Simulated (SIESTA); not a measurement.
**Converging the cutoff of the real-space grid: Zn (P-3m1, 2 atoms in the cell)**

```xyz
2
Lattice="1.3366 -2.3151 0.0000 1.3366 2.3151 0.0000 0.0000 0.0000 4.9748" Properties=species:S:1:pos:R:3 pbc="T T T"
Zn     1.3366     0.7717     1.2937
Zn     1.3366    -0.7717     3.7311
```

Method of the run: GGA PBE, numerical atomic orbitals DZP, PseudoDojo PBE standard norm-conserving potentials (rewritten from UPF to PSML) (SIESTA).

Base settings: XC.functional = GGA; XC.authors = PBE; potentials = PseudoDojo PBE standard; PAO.BasisSize = DZP; PAO.EnergyShift = 0.01 Ry; MeshCutoff = 300 Ry; kgrid.MonkhorstPack = 5 5 3; OccupationFunction = MP; OccupationMPOrder = 0; ElectronicTemperature = 0.1 eV.

The second cell is the first with its lattice scaled by 0.98.

The mesh stays at the base's, so the ladder's end is converged at best in this setting alone.

Only quantities that move along the ladder and can be compared are tabulated.

The starting cell has typed, rounded lattice constants, without a prior relaxation at this level. Its lattice was rescaled by up to half a per cent. One atom was moved a little off its site on purpose. Values carry the incompleteness of an atom-centred basis. In the base run, with a pressure of about -19 GPa the cell is away from its equilibrium volume at this level. Without a gap this mesh is coarse (it stands for a supercell whose shortest vector is 13 Å).

```csv
MeshCutoff,free energy less the last step's (meV/atom),energy of the compressed cell less the first (meV/atom),pressure (GPa),largest difference of a force vector from the last step's (eV/Å)
105 Ry (114 Ry used),-107.19,-82.97,-15.05,0.031
120 Ry (132 Ry used),-95.85,-84.31,-15.11,0.024
165 Ry (167 Ry used),-42.25,-86.00,-18.83,0.071
180 Ry (206 Ry used),-23.13,-91.74,-17.84,0.005
240 Ry (257 Ry used),-7.76,-90.78,-19.26,0.004
270 Ry (279 Ry used),-7.50,-90.51,-18.92,0.010
300 Ry (326 Ry used),-2.33,-95.21,-18.82,0.015
360 Ry (402 Ry used),-2.04,-90.78,-18.79,0.000
405 Ry (457 Ry used),-1.89,-90.93,-18.70,0.011
525 Ry (528 Ry used),-0.82,-91.19,-18.10,0.006
720 Ry (825 Ry used),0.00,-91.06,-18.87,0.000
```

Coarsest MeshCutoff that holds the energy of the compressed cell less the first within 2 meV/atom of the last step, with all finer ones: 360 Ry (402 Ry used); the step before is off by 4.2 meV/atom.

Coarsest MeshCutoff that holds the pressure within 0.5 GPa: not settled: the last two steps still differ by 0.77 GPa, over half the tolerance, so the ladder does not show it.

The energy difference between the two cells stays within 1 meV/atom of the last step's from 360 Ry on, the total only from 525 Ry on: much of the error is common to both cells and cancels.

Two neighbours can agree and both be off: 240 Ry and 270 Ry differ by 0.25 meV/atom in the free energy, yet lie about 7.5 meV/atom from the last step.

Left out of this page: 2 runs of the series outside the window shown, repeating another row's setting, or not comparable.
